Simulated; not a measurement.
MgB4 (Pnma, No. 62), treated with LDA (plane waves, PAW).

Settings: plane-wave cutoff 520 eV, 6×8×6 k mesh (along the axes of the cell as run), scalar-relativistic PAW data made under PBE.

Cell (relaxed at this level):

MgB4 has the orthorhombic space group Pnma (No. 62), Pearson symbol oP20. Lattice parameters: a = 5.418 Å, b = 4.344 Å, c = 7.309 Å, α = β = γ = 90.00°. Mg on 4c is coordinated by 5 B at 2.334–2.437 Å and 6 B at 2.601–2.723 Å and 2 B at 2.948 Å (no clear gap to further neighbours). B1 on 4c has 4 B at 1.688–1.790 Å and 1 Mg at 2.334 Å and 2 Mg at 2.601 Å and 2 Mg at 2.948 Å. B2 on 4c has 6 B at 1.728–1.802 Å and 2 Mg at 2.723 Å. B3 on 8d sees 2 B at 1.670–1.688 Å and 3 B at 1.779–1.802 Å and 2 Mg at 2.390–2.437 Å and 1 Mg at 2.650 Å. (Neighbours: up to the widest gap in distance over summed covalent radii, below 1.35, at either atom; cation-cation and far metal-metal contacts left out.)

**Question.** What does this level give for the Voigt–Reuss–Hill bulk modulus, polycrystal shear modulus (Hill average), Young modulus and Poisson ratio?

**Answer.** 
* **Voigt–Reuss–Hill bulk modulus**: 170 GPa
* **polycrystal shear modulus (Hill average)**: 118 GPa
* **Young modulus**: 288 GPa
* **Poisson ratio**: 0.217

Elastic constants are with the ions relaxed.

Static lattice: no zero-point or thermal effects.
